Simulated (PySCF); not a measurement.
PySCF 2.14.0, DF-MP2 (frozen core)/cc-pvdz, df: c1ccc(-c2ccc(-c3cccs3)o2)cc1, 26 atoms. The geometry is a generated start, not checked to be a minimum at this level.

```yaml
task: df-mp2
basis: cc-pvdz
two_electron_scheme: density fitting
frozen_core: true
mf.init_guess: minao (default)
mf.DIIS: CDIIS (default)
mf.diis_space: 8 (default)
mf.conv_tol: 1e-09 (default)
basis functions (reference run): 278
```

On 4 threads, 1 BLAS thread. Build: conda-forge: OpenMP (GNU), OpenBLAS with its own threads, libcint, Libxc. Single runs; times are not shown.

Values of mol.max_memory tried: 8000 MB, 4000 MB, 2000 MB, 1000 MB, 500 MB, 300 MB, 200 MB.

Problem. Which of these memory settings still run, and by which path?

Solution. It runs down to 200 MB, the lowest tried, with the same result. At 8000 MB: fitted integrals in memory. From 500 MB down: fitted integrals in a file.

| mol.max_memory | path | peak memory |
|---|---|---|
| 8000 MB | fitted integrals in memory | 0.95 GiB |
| 4000 MB | fitted integrals in memory | 0.95 GiB |
| 2000 MB | fitted integrals in memory | 0.96 GiB |
| 1000 MB | fitted integrals in memory | 0.68 GiB |
| 500 MB | fitted integrals in a file | 0.38 GiB |
| 300 MB | fitted integrals in a file | 0.25 GiB |
| 200 MB | fitted integrals in a file | 0.18 GiB |

Peak memory is the kernel's count for the largest process, libraries included and scratch files not.
